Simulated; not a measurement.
**Hf: element substitutions**

Take Hf in the hcp (Mg type) structure (space group P6_3/mmc, No. 194; a = 3.198 Å, c = 5.047 Å) as the base.

Each row replaces one element on all its sites; cell and atoms are relaxed.

The values are results of r2SCAN (plane waves to 500 eV, PAW, spin-orbit coupling left out), not measurements.

```csv
variant,lattice parameter a,c/a ratio
base,3.198 Å,1.578
Hf → Ca,3.936 Å,1.644
Hf → Ta,2.887 Å,1.773
Hf → Ti,2.936 Å,1.579
Hf → V,…,…
```

**Question.** What belongs in the blanks?

**Answer.** 
- Hf → V, lattice parameter a: 2.598 Å
- Hf → V, c/a ratio: 1.796

Swap products start from the parent's structure and symmetry; they can be hypothetical, and stability was not tested. Starting moments died away in a run here; a magnetic solution may still exist. No spin polarisation for Ta and Ti.

The program is a quantum-chemistry and plane-wave code.
